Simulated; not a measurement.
PBE against r2SCAN: AlP, biaxial strain +0.78 %, plane normal [111], relaxed out of plane

Take AlP in the zinc blende structure (space group F-43m, No. 216; a = 5.508 Å) as the base. Axes: x, y, z lie along the cube axes.

(Cell as relaxed with PBE.)

Levels (PAW): PBE (420 eV, scalar-relativistic without spin-orbit coupling); r2SCAN (500 eV, no spin-orbit coupling).

Each level relaxes its own structure.

| base | PBE | r2SCAN |
|---|---|---|
| volume per atom | 20.88 Å³ | 20.56 Å³ |
| lattice parameter a | 5.508 Å | 5.479 Å |
| band gap | 1.63 eV | 1.93 eV |

Perturbation: biaxial strain +0.78 %, plane normal [111], relaxed out of plane (Cartesian); in-plane vectors clamped, the third vector and the atoms free.

| quantity | PBE | r2SCAN |
|---|---|---|
| mean in-plane stress (compression positive) | -1.4 GPa | ___ |
| energy relative to the base (free energy F) | +1.4 meV/atom | ___ |
| valley order (the lowest conduction-band minima on the path, energy above the VBM, named in the base's zone) | X along [001] 1.59 eV; L along [111] 2.52 eV; L along [1-1-1] 2.65 eV; Γ 2.92 eV | ___ |
| smallest direct gap | 2.92 eV | ___ |
| shortest interatomic distance | 2.386 Å | ___ |

Q: Predict the r2SCAN column.

A: 
- mean in-plane stress (compression positive), r2SCAN: -1.5 GPa
- energy relative to the base (free energy F), r2SCAN: +1.6 meV/atom
- valley order (the lowest conduction-band minima on the path, energy above the VBM, named in the base's zone), r2SCAN: X along [001] 1.88 eV; L along [111] 3.07 eV; L along [1-1-1] 3.21 eV
- smallest direct gap, r2SCAN: 3.72 eV
- shortest interatomic distance, r2SCAN: 2.373 Å

PBE's in-plane stress lies 0.1 GPa above r2SCAN's; they order the valleys differently; PBE's smallest direct gap lies 0.805 eV below r2SCAN's; PBE's shortest interatomic distance lies 0.013 Å above r2SCAN's (0.5 %). Neither level is exact; r2SCAN is the comparison here, not a measurement.

Whether these cells are dynamically stable was not tested.
